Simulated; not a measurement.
Cell and atoms of amorphous silicon (Si$_{100}$):

```
Si
1.0
   12.58136     0.00000     0.00000
    0.00000    12.58136     0.00000
    0.00000     0.00000    12.58136
Si
100
Cartesian
  1.39927   1.22462   9.85301
  7.60485  10.26011  10.96416
  7.85288   7.38264   3.55521
  4.17310   9.50421   0.99243
  0.87999   6.99384   1.36083
  1.75075   9.72011   9.73667
  6.73033   0.71597   8.71138
 10.21819   0.28869   8.75805
  4.83335   3.10209   5.96679
 11.69177   6.21850  10.53918
  1.95961  10.36158   1.35221
 12.27651   3.46515   3.02492
  8.94354  10.08741   7.10298
  7.55640   1.18313   6.54357
  4.32666   1.79147  11.91849
  1.03051   2.40163   6.59044
  5.23429  10.18301  11.55116
 11.93119  11.30840   8.78850
  5.79392   6.16010  11.36730
  0.41855   4.69450   1.14403
  8.98358  10.80086   3.74979
  8.76557   0.93295   1.69792
 11.21826   4.59009  12.26103
  8.97912   9.08857   9.37802
 12.53475   9.48874   0.37616
  9.45957  12.44702   6.56562
  1.44008   9.13042   7.40247
  5.48307   7.51100   9.28996
  6.69054   1.90821   2.38458
  7.17285   6.45107   7.55301
  5.76701   5.45057   1.12471
  8.75479   9.86656   0.42820
  9.48875   6.29932   7.40780
  3.53416  10.34141   4.60890
  1.44688   0.00516   0.82246
  2.75770  12.55683   4.71830
  3.75914   5.45847   2.41280
  7.46950   9.50337   2.45690
  8.05659   5.46797  11.02645
  2.65946   4.00427   0.86663
  3.57157   8.92590   6.47154
 11.72294   0.45119   0.65690
  2.92445   7.57946   0.04416
  0.09384   8.36049  10.93394
  3.68362   4.59406   4.60003
  7.43876   3.22483  11.17090
  9.55332   6.74946   9.67986
  1.93873  11.88715  11.15353
 10.83925   7.71654   6.15720
  9.29661   5.77415   0.43588
  5.17227  10.67289   2.90020
  3.68784   8.66732  10.55010
  6.45087   7.34546   5.48086
  0.76384   5.94580   4.94907
  8.36004  12.43479  10.21346
  8.07926   3.45479   6.07253
 10.11554   7.98620   0.17310
 10.16728   7.02356   3.98409
 11.20714   5.02958   4.42721
  8.78664   1.43234  11.92566
 10.70498   9.93431   5.37316
  2.65108   4.97606   9.49116
  4.36287   5.82632   8.07229
  6.84813   9.59957   6.17278
 10.89150   0.65472   4.72995
  0.39892   7.05503   6.97578
  6.82606  11.39284   4.58463
 11.69713   1.91365   9.60188
  7.81712   5.43194   2.27572
  3.42476   2.74078   9.83406
  3.67593   0.11512   6.90393
  3.46203   5.45044  11.65534
  4.27068  12.20200  10.90864
 10.70515  12.04469   2.65978
  3.19208   2.30358   7.49272
  3.07302   1.64657   1.32808
  1.45995   3.69016   4.68636
 11.99593  10.01471   3.28647
  8.01102   3.48786   3.68013
 12.53820  10.82359   6.60203
  6.22164   4.23396   7.53780
  2.12002   7.05638   3.31482
  0.41758   5.43795   8.73784
  4.64289   0.59304   2.99262
  5.98868   3.15150   0.44815
  4.93611  11.76898   8.65132
 10.26982   4.27391   6.48358
 10.10076   2.35075   3.20831
 10.98257   9.84897  10.34335
 10.96392   2.26621  11.81418
  0.51930   0.33296   5.55448
  5.32792   9.54073   7.97225
  1.74579   9.40231   3.48723
  5.93567   2.81829   9.39613
 10.79191  11.00999  12.41861
  5.50550   0.82364   5.36655
 11.41172   8.00847   2.15354
  1.66146  11.92219   8.49868
  4.13276   6.67958   5.84492
 11.99245   3.49043   7.89688
```

These are PBE, scalar-relativistic without spin-orbit coupling (plane waves to 420 eV, PAW) values and carry that method's errors. Neutral PBE cell, which sets geometry, pressure and energy: sampling: a 2×2×2 Γ-centred mesh; Fermi-Dirac width 0.05 eV; no spin polarisation.

A CHGNet melt-quench gave the starting glass, which DFT then relaxed. The hot cell started wider than the set density and was brought back towards it in steps. It is the lowest in DFT energy of 4 quenches. It is a model cell: composition and starting density were chosen by hand, and all elements were melted together. No dispersion term was used. A short ab initio anneal came between quench and relaxation. Cooling ran many orders faster than in experiment, which tends to leave more defects and strain. Values belong to this one cell and scatter from quench to quench. The volume was free in the relaxation, at fixed shape.

Q: Give the pressure, the energy against reference phases and the spacing of the highest filled and lowest empty levels.

A: 
```json
{
 "Pressure on a 2×2×2 Γ-centred mesh": "0.01 GPa",
 "Largest force and stress component on that mesh (the relaxation ran on one k-point at (1/4, 1/4, 1/4))": "0.15 eV/Å and 1.4 GPa",
 "Energy relative to silicon (lowest mix at this level among the phases computed, not always the ambient ones)": "29.3 kJ/mol-atom",
 "Gap on a 2×2×2 Γ-centred mesh (PBE)": "within the smearing (under twice its width)"
}
```

Q: At PBE and the zone centre, how localised are the states just below and above the Fermi level (participation number: the atoms over which a state spreads)?

A: The highest filled state is spread over 59.2 atoms' worth, largest on Si98, with weights by element (charge in smoothed Voronoi cells) Si 1.00. The lowest empty state is spread over 58.1 atoms' worth, largest on Si25, with weights by element (charge in smoothed Voronoi cells) Si 1.00.

The levels at the Fermi energy are partly filled. A closed spacing in one fast-quenched cell at PBE doesn't show the material to be a metal.

Bonds are counted up to Si-Si 2.72 Å.

A PBE run started with 1 μB on atoms that lack a bond or may hold spare charge lost its moments; other starts weren't tried.
